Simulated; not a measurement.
The cell is built on a prototype and need not be the phase stable at ambient conditions.

By PBEsol, the system below comes out a metal.

Given:

```xyz
2
Lattice="3.2222 0.0000 0.0000 0.0000 4.5568 0.0000 0.0000 2.2784 2.2784" Properties=species:S:1:pos:R:3 pbc="T T T"
Ni     0.0000     0.0000     0.0000
Sb     1.6111     2.2784     0.0000
```

Space group of this cell: Pm-3m, CsCl type. The cell was relaxed by PBE-D3(BJ); by PBEsol its mean pressure is -1.2 GPa.

Signs of the converged moments (0: under 0.4 μB), in the order of the atoms: 0 0.

The current flows along the normal of the first two printed cell vectors. No spin-orbit coupling; the value is a mean over 0.1 eV about the Fermi level. The run is spin-polarised; it started with a moment on Ni and converged to a non-magnetic state. Other magnetic orders were not tried.

Question: Predict the ballistic conductance per area from the program with PBEsol.

Answer: 0.96 × 10¹⁵ S/m² for both spins.
